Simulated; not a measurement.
AlAs under load (space group I-4m2), r2SCAN with spin-orbit coupling, rigid bands. Condition of this run: uniaxial stress zz = -1 GPa (compression positive) (the target of the relaxation). Band gap 1.67 eV, N_c = 1.17e19 cm⁻³ and N_v = 1.20e19 cm⁻³ at 300 K, conductivity masses along z (a = (0.00, 2.83, 2.87) Å; b = (2.83, 0.00, 2.87) Å; c = (2.83, 2.83, 0.00) Å) of 0.263 mₑ (electrons) and 0.674 mₑ (holes). Take k_BT = 0.02585 eV.

Q: Find the intrinsic carrier density and the intrinsic Fermi level.

A: n_i = √(N_c N_v) exp(−E_g/2k_BT) = 1.18e19 × exp(−32.30) = 1.1e5 cm⁻³. The level lies (k_BT/2) ln(N_v/N_c) = 0 meV from mid-gap (positive towards the conduction band). Each 0.1 eV added to the gap lowers n_i by a factor of 6.9.

Q: What thermal injection velocity √(2k_BT/πm) limits a ballistic channel along the direction named?

A: 1.05e7 cm/s for electrons and 6.55e6 cm/s for holes, a ratio of √(m_h/m_e) = 1.60, for dilute carriers.

Q: A film of it is 5 nm thick, with its normal along the direction named. Estimate the confinement energies in an infinite well.

A: ħ²π²/(2m t²) = 0.376 eV·nm²/(m/mₑ × t²) gives 57.2 meV for electrons and 22.3 meV for holes, so the gap would widen to about 1.75 eV. Finite barriers and nonparabolic bands lower this, and with several valleys or bands the heaviest mass along the normal sets the lowest level, not this average.

Rigid bands with the computed gap; masses take one relaxation time for all states.
